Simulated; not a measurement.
The parent structure is Nb in the bcc (W type) structure (space group Im-3m, No. 229; a = 3.273 Å; relaxed with 0.1 eV smearing). Axes: x, y, z lie along the cube axes.

Calculations: PBEsol (plane waves to 420 eV, PAW, no SOC), earlier PAW set.

Strains are applied to the cell and any free atomic positions relax.

One change was made to it. Results:

| quantity | base | after |
|---|---|---|
| energy relative to the base (free energy F) | 0 meV/atom | +1.3 meV/atom |
| shortest interatomic distance | 2.834 Å | 2.796 Å |
| pressure (mean of the normal stresses, compression positive) | 0.0 GPa | 0.1 GPa |

Task: Which of these changes matches the shifts?
A) tensor shear ε_xz = +2.53 %
B) tensor shear ε_xy = −2.03 %
C) tensor shear ε_xy = −3.44 %
D) isotropic strain +1.62 %

Result: B, tensor shear ε_xy = −2.03 %. For comparison, the shortest interatomic distance in the other runs: tensor shear ε_xy = −3.44 % gives 2.770 Å; isotropic strain +1.62 % gives 2.880 Å; tensor shear ε_xz = +2.53 % gives 2.787 Å.

Whether these cells are dynamically stable was not tested. All final runs are without spin polarisation.

The program is a code for electronic structure.
